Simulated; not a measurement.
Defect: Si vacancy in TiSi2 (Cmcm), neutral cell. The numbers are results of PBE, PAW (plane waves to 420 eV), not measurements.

72-site cell at the relaxed PBE lattice, a 2×1×2 k-point mesh shifted by half a step along a and c, smearing 0.10 eV, spin-restricted, no finite-size correction. Static, classical nuclei. Forms of the defect that were not tried may lie lower.

Barriers: single points on a 3×2×4 k-point mesh shifted by half a step at the bands' geometries.

Relaxed starting cell (atoms counted from 1):

```xyz
71
Lattice="10.6430 0.0000 0.0000 0.0000 13.5611 0.0000 0.0000 0.0000 7.1603" Properties=species:S:1:pos:R:3 pbc="T T T"
Ti     1.7693     8.1667     2.6901
Ti     1.7691     8.1716     6.2702
Ti     5.3126     8.1756     2.6900
Ti     5.3183     8.1687     6.2702
Ti     8.8688     8.1756     2.6900
Ti     8.8632     8.1688     6.2702
Ti    -0.0265    12.1670     0.8612
Ti    -0.0266    12.1673     4.5192
Ti     3.5655    12.1671     0.8611
Ti     3.5652    12.1671     4.5191
Ti     7.0908    12.1663     0.9140
Ti     7.0909    12.1663     4.4662
Si     1.7695    12.8079     6.2704
Si     5.2731    12.7794     2.6900
Si     5.3334    12.7463     6.2701
Si     8.9086    12.7791     2.6900
Si     8.8485    12.7469     6.2702
Si    -0.0005     7.5863     0.8996
Si    -0.0006     7.5865     4.4806
Si     3.5389     7.5862     0.8994
Si     3.5389     7.5863     4.4807
Si     7.0907     7.5848     0.9012
Si     7.0906     7.5847     4.4787
Si     0.0205    10.2253     2.6903
Si    -0.0013    10.1790     6.2703
Si     3.5180    10.2253     2.6901
Si     3.5398    10.1787     6.2701
Si     7.0908    10.1714     2.6899
Si     7.0908    10.1776     6.2700
Si     1.7694    10.2036     0.9132
Si     1.7692    10.2037     4.4671
Si     5.3136    10.1718     0.9030
Si     5.3136    10.1718     4.4767
Si     8.8682    10.1720     0.9033
Si     8.8682    10.1719     4.4768
Ti    -0.0369     1.4074     2.6901
Ti     0.0396     1.3767     6.2704
Ti     3.5756     1.4071     2.6901
Ti     3.4984     1.3772     6.2703
Ti     7.0906     1.3917     2.6901
Ti     7.0909     1.4026     6.2702
Ti     1.7691     5.3924     0.9019
Ti     1.7691     5.3923     4.4784
Ti     5.3142     5.3861     0.8986
Ti     5.3142     5.3861     4.4815
Ti     8.8668     5.3859     0.8986
Ti     8.8668     5.3860     4.4815
Si    -0.0040     5.9766     2.6901
Si     0.0022     5.9796     6.2702
Si     3.5421     5.9765     2.6901
Si     3.5359     5.9794     6.2703
Si     7.0903     5.9814     2.6900
Si     7.0903     5.9818     6.2702
Si     1.7693     0.5445     1.0773
Si     1.7693     0.5453     4.3037
Si     5.3141     0.8028     0.8866
Si     5.3141     0.8029     4.4935
Si     8.8673     0.8029     0.8869
Si     8.8674     0.8029     4.4932
Si     1.7694     3.3680     2.6902
Si     1.7689     3.3761     6.2703
Si     5.3179     3.3992     2.6900
Si     5.3070     3.3871     6.2702
Si     8.8632     3.3992     2.6900
Si     8.8744     3.3871     6.2701
Si     0.0063     3.3674     0.8977
Si     0.0062     3.3672     4.4826
Si     3.5319     3.3672     0.8977
Si     3.5320     3.3672     4.4826
Si     7.0905     3.3877     0.8984
Si     7.0905     3.3878     4.4816
```

End state 1 differs by these moves (Å; atoms that move under 0.08 Å are left out):

```json
[
 {"atom": "9", "element": "Ti", "Δx": "-0.07", "Δy": "0.02", "Δz": "0.04"},
 {"atom": "13", "element": "Si", "Δx": "0.00", "Δy": "0.21", "Δz": "-0.18"},
 {"atom": "54", "element": "Si", "Δx": "0.00", "Δy": "0.21", "Δz": "-0.18"},
 {"atom": "55", "element": "Si", "Δx": "0.00", "Δy": "-1.09", "Δz": "-1.44"}
]
```

**Question.** What forward and backward barriers to end state 1 does PBE, PAW give?

**Answer.** forward 0.30 eV, backward 0.30 eV; at the saddle point atom 55 has neighbours 2 Si at 2.64; 4 Ti at 2.50 Å. The saddle point's order was not checked, and it lies on a symmetry element of the cell, where a band can be held.
